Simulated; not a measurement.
Output of an unnamed-code run (abridged):

```
WARN output.stress: scf.convergence.dr2_threshold = 1e-7 eV (the SCF's general default) is looser than the 6e-10 eV advised for a printed stress (1e-10 eV for …
WARN output.stress: scf.exx.energy_threshold = 1e-6 eV is looser than the 6e-8 eV advised for a stress under a hybrid functional (1e-8 eV for each atom of the …
WARN dft: RAYON_NUM_THREADS=1 ignored (pool sized by the plan → 1); use --threads N
Pseudopotentials: kind: paw
Pseudopotential: Be, paw, valence charge 2
Pseudopotential: Br, paw, valence charge 7
davidson cushion auto → on  (no smearing: the cushion is to keep the highest requested band from converging to the state above it …
Crystal: 6 atoms, lattice volume = 174.741 Å³
Basis set: ecut = 420 eV, 3441 PW (Γ), exchange–correlation on 90×90×90 points (8 copies of the dense FFT grid, shifted against one another)
Bands: 22, of which v1, the nominal top of the filled ones, is band 16 counted from 1 (15 counted from 0)
Symmetry: 8 space group operations
Space group: Ibam (ITA 72), of the structure as read, at distance tolerance 5.6e-5 Å
k-points: 8 of 27
PAW frozen core: Be, regenerated for the run's functional, and the local potential with it
PAW frozen core: Br, regenerated for the run's functional, and the local potential with it
Initial density: superposition of atomic densities (neutral atoms: chi_scale 0, normalization atom), corrected by the library's trained network
Initial wavefunctions: pseudopotential atomic-orbital guess
Eigensolver: davidson
Functional: x = pbe(κ = 0.804, μ = 0.2195149727645171), c = pbe(β = 0.06672455060314922), warm-up for x = pbe(κ = 0.804, μ = 0.2195149727645171) + 0.25 (exact − pbe) at short range (hse, ω = 0.20786987370883472 Å⁻¹), c = pbe(β = [...]
   [... inner SCF lines left out ...]
SCF 1 stopped early in 3 iterations: F = -11324.419626 eV  dr2 = 2.87e-5
Functional: x = pbe(κ = 0.804, μ = 0.2195149727645171) + 0.25 (exact − pbe) at short range (hse, ω = 0.20786987370883472 Å⁻¹), c = pbe(β = 0.06672455060314922); HSE06 as pw.x's `hse` composes it (authors' and Libxc's form: `xc: wpbeh`)
Exchange kernel: α = 0.2500, screened, ω = 0.2079 Å⁻¹, Wigner–Seitz truncation, v(0) = 1040.7318 eV·Å³, q-mesh 3×3×3, nearest image of the exchange supercell L = 16.87 Å, pair-density grid 24×24×24, without the augmentation charges, whose exchange [...]
SCF 2 stopped early in 7 iterations: F = -11332.466282 eV  dr2 = 6.25e-7
hybrid outer 1: dexx = +7.536e-3 eV, tail = 2.62e-5 eV
Exchange kernel: α = 0.2500, screened, ω = 0.2079 Å⁻¹, Wigner–Seitz truncation, v(0) = 1040.7318 eV·Å³, q-mesh 3×3×3, nearest image of the exchange supercell L = 16.87 Å, pair-density grid 24×24×24, without the augmentation charges, whose exchange [...]
SCF 3 converged in 4 iterations: F = -11332.467253 eV  dr2 = 4.40e-10
hybrid outer 2: dexx = +4.447e-7 eV, tail = 1.13e-8 eV, Δε = 3.97e-4 eV (about 6.98e-6 eV left of the loop's levels), ΔF = 2.38e-3 eV/Å (tail 1.20e-3)
Exchange kernel: α = 0.2500, screened, ω = 0.2079 Å⁻¹, Wigner–Seitz truncation, v(0) = 1040.7318 eV·Å³, q-mesh 3×3×3, nearest image of the exchange supercell L = 16.87 Å, pair-density grid 24×24×24, without the augmentation charges, whose exchange [...]
SCF 4 converged in 2 iterations: F = -11332.467253 eV  dr2 = 3.97e-11
hybrid outer 3: dexx = +1.780e-10 eV, tail = 9.20e-11 eV, Δε = 1.23e-5 eV (about 9.76e-7 eV left of the loop's levels), ΔF = 3.40e-5 eV/Å (tail 2.03e-5)
the search or the solves at the SCF's close seem to have found levels that the self-consistency loop had missed (the run counts 1) …
hybrid SCF converged: 3 outer / 13 inner (+3 warm-up), last move |dexx| = 1.78e-10 eV, tail = 9.20e-11 eV
Stability not checked (fock_operator)
Free energy (F): -11332.467253 eV
Frozen-core exchange: fock
Harris-Foulkes:  -11332.467253 eV  (|F-HF|=2.36e-11)
Internal energy: -11332.467253 eV  (E = F + TS)
E sigma→0 (E₀):  -11332.467253 eV
Fermi energy:    -0.418689 eV
--- Per-component energies (eV) ---
  E_band       = -172.152312
  E_kinetic    = 567.087930
  E_local      = -1098.187402  (includes V_loc(G=0)·N_el)
  E_nonlocal   = 288.581797
  E_hartree    = 305.167798
  E_xc         = -863.326802
  E_vxc        = -363.565333  (∫ρ·V_xc dr)
  E_exx        = -58.032565  (= α·E_x^exact, valence–valence)
  E_paw        = -9285.925493  (= ΣΔE_a)
  E_vpaw       = -60.339856  (= ΣTr[D̂ρ^β])
  E_aug_tail   = -0.000002  (compensation charges beyond the density's cutoff)
  E_ewald      = -1186.362510
  E_core_change = -1.470005  (= ΣΔE_core)
  E_smearing   = -0.000000  (= −TS)
  E_closure    = 0.000000  (closes the sum)
  Σ components = -11332.467253   (vs F -11332.467253, Δ=-1.82e-12)
--- Forces (eV/Å), atoms counted from 1 ---
  atom   1  Be     0.00000000    -0.00000000     0.00000000
  atom   2  Be    -0.00000000     0.00000000    -0.00000000
  atom   3  Br    -0.35937106    -0.35943038    -0.00000000
  atom   4  Br     0.35937106     0.35943038     0.00000000
  atom   5  Br    -0.35937106     0.35943038     0.00000000
  atom   6  Br     0.35937106    -0.35943038    -0.00000000
  max |Σ_I F_I| component: 5.55e-17 eV/Å
--- Stress (GPa, compression-positive) ---
       -1.070676      -0.000000      -0.000000
       -0.000000      -1.021721      -0.000000
       -0.000000      -0.000000      -1.616972
  P = ⅓ Tr σ = -1.2365 GPa (-12.365 kbar)
  The stress holds the Pulay correction. Without it, at fixed plane waves, as pw.x and ABINIT print it: P = -1.2871 GPa
--- Band table (eV; the first three rows and the last of 8) ---
  k-point 0: bands = ["-15.5264", "-14.7463", "-14.5979", "-14.5648", "-4.4492", "-4.0509", "-3.7038", "-2.7267", "-2.4619", "-2.3016", "-2.1276", "-1.9574", "-0.8504", "-0.7289", "-0.6093", "-0.5732", "6.0225", "6.3877", "7.6915", "8.0302", [...]
  k-point 1: bands = ["-15.4308", "-14.7493", "-14.6778", "-14.6029", "-4.3094", "-4.0538", "-3.7780", "-2.6424", "-2.4291", "-2.3612", "-2.0849", "-1.4432", "-1.4054", "-1.0417", "-0.7884", "-0.4525", "7.1342", "7.3512", "7.6159", "7.9563", [...]
  k-point 2: bands = ["-15.2850", "-14.9154", "-14.6602", "-14.6122", "-4.4875", "-4.4019", "-3.2355", "-3.2238", "-2.6721", "-1.9825", "-1.5625", "-1.4307", "-1.1862", "-0.8492", "-0.7555", "-0.7204", "7.2248", "7.5276", "7.6751", "7.8574", [...]
  k-point 7: bands = ["-15.3727", "-14.7653", "-14.6708", "-14.6699", "-4.1905", "-4.1557", "-3.7179", "-2.4687", "-2.3638", "-2.1165", "-2.0062", "-1.9516", "-1.3671", "-1.1477", "-0.8894", "-0.4187", "6.8534", "7.4223", "7.4904", "8.1181", [...]
```

The structure:

```xyz
6
Lattice="-2.9013 5.3541 2.8123 2.9013 -5.3541 2.8123 2.9013 5.3541 -2.8123" Properties=species:S:1:pos:R:3 pbc="T T T"
Be     0.0000     0.0000     1.4062
Be     0.0000     0.0000     4.2185
Br     1.2157     1.2142     0.0000
Br     1.6855     4.1399     2.8123
Br     1.2157    -1.2142     2.8123
Br     1.6855     6.5683     0.0000
```

Q: Write an input that gives this output.

A: Other spellings and defaults could give the same log, and not every line can be read from it. The input that was run (DFT, HSE06, plane waves, default PAW files made with PBE):

Unnamed-code input:
```yaml
# BeBr2
crystal:
  lattice:
    - [-2.901250, 5.354070, 2.812332]
    - [2.901250, -5.354070, 2.812332]
    - [2.901250, 5.354070, -2.812332]
  atoms:
    - { symbol: Be, position: [0.250000, 0.250000, 0.000000] }
    - { symbol: Be, position: [0.750000, 0.750000, 0.000000] }
    - { symbol: Br, position: [0.113390, 0.209520, 0.322910] }
    - { symbol: Br, position: [0.886610, 0.790480, 0.677090] }
    - { symbol: Br, position: [0.386610, 0.709520, 0.096130] }
    - { symbol: Br, position: [0.613390, 0.290480, 0.903870] }
basis:
  ecutwfc: 420.0
kpoints:
  mp_grid:
    grid: [3, 3, 3]
hamiltonian:
  xc: hse06
  pseudopotentials:
    kind: paw
scf:
  occupations:
    method: fixed
output:
  forces: true
  eigenvalues: true
  stress: true
```

The starting cell comes from a database of computed structures (which also holds hypothetical and non-ambient phases and stackings), without a prior relaxation at this level. Its lattice was rescaled by a random factor within 2.5 % of one. The unnamed code's pressure includes its estimate of the finite-basis (Pulay) stress.

The unnamed code is a quantum-chemistry and plane-wave program.
